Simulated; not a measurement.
ZnSnP2, pressure series

Consider ZnSnP$_{2}$ in the chalcopyrite structure (space group I-42d, No. 122; a = 5.702 Å, c = 11.436 Å).

Cell and atoms are relaxed at each pressure.

Level of theory: PBE, PAW, 420 eV (no spin-orbit coupling).

| variant | band gap | density | gap character | width of the top valence band |
|---|---|---|---|---|
| base | 0.68 eV | 4.40 g/cm³ | direct at Γ | 1.33 eV |
| pressure 0.9 GPa | 0.75 eV | 4.45 g/cm³ | direct at Γ | 1.37 eV |
| pressure 2.1 GPa | 0.83 eV | 4.53 g/cm³ | direct at Γ | 1.41 eV |
| pressure 4.5 GPa | 0.97 eV | 4.67 g/cm³ | direct at Γ | 1.49 eV |
| pressure 9 GPa | 1.16 eV | 4.90 g/cm³ | indirect, Γ → M–S (33 % along) | 1.62 eV |
| pressure 15 GPa | 1.04 eV | 5.16 g/cm³ | – | 1.78 eV |

Load acts through the strain it causes; cell and atoms are relaxed under it. Stability against distortions was not tested. Competing high-pressure phases were not computed.
